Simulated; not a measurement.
# What 6 layers does to W

Take W in the bcc (W type) structure (space group Im-3m, No. 229; a = 3.184 Å) as the base. Axes: x, y, z lie along the cube axes.

Perturbation: a free-standing slab of 6 layers (6 atoms, 1 a layer) is cut normal to [110], with 15 Å of vacuum and the in-plane cell held at bulk.

Computed with plane-wave PAW DFT at the PBE level (unnamed code 420 eV), without spin-orbit coupling, earlier PAW set. Settings: 18×18×1 k-points, 0.05 eV Fermi–Dirac smearing, for the changed cell.

| quantity | base | changed | shift |
|---|---|---|---|
| layer's space group (with vacuum) | – | Cmme (No. 67) | – |
| band gap | zero | zero | – |
| excess energy per area of both faces (slab less bulk energy over the cell's area: twice a surface energy) (uncertain by up to 0.1 J/m²) | – | 6.6 J/m² | – |
| thickness between the outermost nuclei | – | 11.10 Å | – |
| change of the spacing d12 from its bulk value of 2.251 Å | – | -3.7 % | – |
| change of the spacing d23 from its bulk value of 2.251 Å | – | +0.4 % | – |

The excess energy carries the mismatch between the slab's and the bulk's meshes. Stability against distortions was not tested. The final runs are not spin-polarised.
